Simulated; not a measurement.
Consider this model of amorphous Hf36O72 on wurtzite GaN (0001). Atoms 1 to 96 are the crystal's; the lateral cell is the crystal's, and c was relaxed. No test for moments was run.

```
Ga4Hf3N4O6
1.0
    9.65540     0.00000     0.00000
    0.00000    11.14910     0.00000
    0.00000     0.00000    23.84249
Ga N Hf O
48 48 36 72
Cartesian
  9.64852   1.81370   1.05764
  1.61133   4.65391   1.03946
  0.14422   7.52547   0.76250
  1.76205  10.27084   0.87194
  3.41866   1.78130   1.09158
  4.79142   4.59465   1.07593
  3.33157   7.36534   0.81613
  4.91071  10.16718   1.13968
  6.52056   2.05002   0.99667
  8.11052   4.70123   0.75637
  6.45314   7.42644   0.88887
  8.19913  10.16910   1.06556
  1.67695   0.91643   3.59955
  0.02268   3.73661   3.55382
  1.67086   6.55626   3.53309
  0.10834   9.28846   3.57544
  4.93293   0.95630   3.64719
  3.25727   3.71023   3.63569
  4.87682   6.52424   3.54306
  3.25924   9.28213   3.58171
  8.10416   0.94053   3.62275
  6.52825   3.76665   3.57553
  8.13528   6.52838   3.48355
  6.51810   9.26143   3.60307
  0.05428   1.89407   6.22911
  1.64521   4.71705   6.13908
  0.03807   7.46343   6.21484
  1.65109  10.26448   6.25528
  3.27082   1.85450   6.23446
  4.90109   4.66567   6.14241
  3.27027   7.49042   6.19356
  4.86871  10.24442   6.17561
  6.50736   1.90139   6.24965
  8.09608   4.70706   6.18245
  6.50887   7.42162   6.15780
  8.10526  10.24279   6.18344
  1.64186   1.02655   8.94464
  0.04128   3.82339   8.71897
  1.66938   6.58369   8.82260
  9.64429   9.33400   8.82661
  4.91352   0.92193   8.85800
  3.25693   3.76135   8.60686
  4.84705   6.49116   8.69734
  3.26799   9.39957   8.86854
  8.08556   0.91895   8.86291
  6.52941   3.74566   8.83579
  8.08473   6.52903   8.92543
  6.44849   9.26264   8.63493
  1.73745   1.02935   0.42348
  0.06408   3.62373   0.38680
  1.69722   6.44918   0.15724
  0.13764   9.45426   0.12552
  5.02151   0.85468   0.37450
  3.19173   3.61485   0.35720
  4.91434   6.35521   0.29522
  3.40030   9.27705   0.25079
  8.05768   0.86918   0.37213
  6.39983   3.86407   0.23410
  8.13137   6.66870   0.07651
  6.50359   9.34972   0.34353
  0.05639   1.84535   3.02058
  1.66314   4.66952   2.99639
  0.08214   7.47631   2.80337
  1.69416  10.23163   2.89352
  3.31594   1.84721   3.03571
  4.85842   4.63235   3.02338
  3.28595   7.44747   2.85718
  4.89902  10.22745   3.06169
  6.51871   1.90529   2.96709
  8.10597   4.68600   2.83396
  6.49750   7.43765   2.89061
  8.13020  10.21309   3.01107
  1.65835   0.95618   5.59012
  0.03780   3.74684   5.55778
  1.65889   6.57464   5.52285
  0.06946   9.31732   5.56301
  4.90665   0.97087   5.60980
  3.25961   3.72383   5.60469
  4.87068   6.53551   5.53078
  3.24716   9.33696   5.55641
  8.09836   0.96085   5.59922
  6.51620   3.74158   5.55075
  8.12132   6.53735   5.48242
  6.49217   9.29837   5.57218
  0.03004   1.91350   8.26187
  1.65609   4.73732   8.10207
  0.00733   7.46354   8.20464
  1.61752  10.31087   8.24633
  3.27895   1.84965   8.24008
  4.91440   4.62798   8.10954
  3.28404   7.52712   8.16982
  4.86055  10.25740   8.13474
  6.50329   1.88968   8.24875
  8.07347   4.71236   8.16235
  6.49235   7.39440   8.13091
  8.05924  10.24440   8.14842
  4.82380   4.36328  11.65859
  1.09828  10.70605  18.25794
  3.31203   7.95664  16.74076
  8.66214   2.88914  21.12130
  7.91984   7.71438  21.98136
  7.35907   5.06084  19.10440
  5.14159   8.91664  14.33531
  3.46806   2.95581  14.48210
  2.86942   2.15480  19.41438
  9.40597   7.79021  16.14949
  6.49862  10.59990  11.79413
  1.54880   8.70354  11.52556
  6.53396   0.08200  22.86271
  7.97769   0.07145  15.44899
  1.69792   5.97079  21.80612
  8.18327   4.68170  12.02514
  8.93332   2.24986  17.91544
  3.43932   0.56062  12.10248
  6.40667   8.93970  17.61932
  1.70091  10.52439  14.67917
  1.60031   3.66372  11.75057
  1.83783   2.63206  22.76746
  6.07411   7.36535  11.74885
  9.43330   0.78182  12.25100
  3.90304   6.45342  19.59165
  1.67125   5.00483  17.22312
  0.21519   7.64995  19.32097
  0.17956  10.54066  21.85472
  2.03124   6.19413  13.82547
  6.33211   1.01706  19.79860
  5.56782   5.21657  22.15192
  6.50514   5.61531  15.11774
  4.11008   0.34860  17.15204
  3.77110   9.52798  21.96771
  9.45904   3.07525  14.65076
  5.91293   2.79466  16.65573
  8.02297   0.58865  10.75049
  8.06794   6.84226  15.16058
  9.61768   9.65995  15.36396
  4.86499  10.57533  13.02992
  3.11749   0.85829  14.18188
  0.25936   1.43378  21.94179
  3.34292   6.15132  17.62688
  7.84518   6.41651  10.85398
  9.05009   2.72668  12.44678
  3.01897   0.00369  18.90031
  6.94050   2.80031  18.46409
  8.00275   4.36124  14.12690
  6.74980   8.81471  12.99760
  1.48740  10.70087  12.62430
  3.08582   9.84994  10.72663
  1.62092   8.64940  17.82127
  3.24294   4.86131  12.86969
  4.41317   7.63417  12.93674
  1.61528   2.82023  13.58228
  3.40163   7.88608  21.04617
  2.17351   0.02483  16.53284
  7.74218   0.12699  13.30003
  5.07237   0.64379  10.73693
  3.86783   2.28116  16.38644
  1.02675   1.56859  18.83608
  7.89436   9.77213  21.83518
  4.89503   6.15458  10.54762
  3.61228   5.32073  21.57029
  2.42025   4.60429  15.32434
  8.34399   1.28785  19.77426
  0.28793   9.72878  19.91580
  3.20754   3.90768  10.46511
  6.89650   9.48896  15.67888
  1.63751   6.92261  15.76068
  5.47039   5.20158  19.81918
  6.24983   5.54050  12.82725
  4.60039   9.60168  16.66129
  5.99961   0.79780  16.22937
  6.08930   7.05669  21.79298
  1.76201   6.35310  19.76718
  1.78637   6.99469  10.60667
  9.02517   0.28186  17.26143
  8.40465   8.45243  17.81298
  7.91407   2.28045  15.91715
  6.74877   4.94613  17.05513
  6.33380  10.54382  18.68327
  3.11263   2.24273  21.34016
  4.91734   7.86952  18.51084
  3.06433   9.03616  14.87754
  2.12398  10.44148  21.77555
  0.42318   3.43508  16.60258
  9.59596   9.44991  10.69137
  6.26390   9.04037  10.49129
  7.33228   4.41884  21.27873
  6.63909   3.77472  10.79084
  6.86752   1.73165  21.68935
  4.21398   2.50035  12.52155
  0.06059   6.24260  17.70744
  1.20864   7.91646  13.29553
  1.60497   1.56169  10.92319
  0.07463   0.98346  14.46958
  9.04257   3.86684  19.34782
  8.02616   6.84780  19.93660
  4.76901   1.78613  18.67915
  0.06455   4.25780  10.54468
  5.26059  10.77311  21.29982
  2.55691   3.91530  18.65280
  5.35648   3.84210  14.96369
  0.54951   5.16151  12.94384
  5.13064   7.16343  15.56906
  0.25580   7.47242  21.53379
  0.84675   4.15659  21.68917
```

Calculation: PBE, scalar-relativistic without spin-orbit coupling (plane waves to 420 eV, PAW).

The film was packed at random, melted and quenched by ab initio MD while the crystal's atoms were held, annealed with the faces free, and all was then relaxed with DFT. The hot cell started wider than the set density and was brought back towards it in steps. It is a model cell: composition and starting density were chosen by hand. No dispersion term was used.

Cut-offs for bonds: Ga-Ga 2.68 Å, Ga-N 2.26 Å, Ga-Hf 3.01 Å, Ga-O 2.26 Å, N-N 1.70 Å, N-Hf 2.71 Å, N-O 1.64 Å, Hf-Hf 3.34 Å, Hf-O 2.66 Å, O-O 1.58 Å. Two cations that share two anions don't count as bonded, nor two that share one unless they lie closer than Ga-Ga 2.61 Å, Ga-Hf 2.93 Å, Hf-Hf 3.25 Å.

Question: Which bonds join crystal and film, and how many per nm² of interface (two interfaces a cell)?

Answer: Ga-O: 12 (5.6 per nm²), N-Hf: 12 (5.6 per nm²).

Question: Give the coordination and bond lengths of the film's atoms.

Answer: 
```
Item                                                                        Result
---------------------------------  -----------------------------------------------
Mean coordination of Hf by anions  6.03 (1 with 4, 7 with 5, 18 with 6, 10 with 7)
Mean coordination of O                      3.01 (11 with 2, 49 with 3, 12 with 4)
Mean Hf-O bond                               2.130 Å (spread 0.121 Å, 205 counted)
Bond angle at Hf                                         mean 103.0°, spread 29.0°
Bond angle at O                                          mean 114.6°, spread 17.5°
```
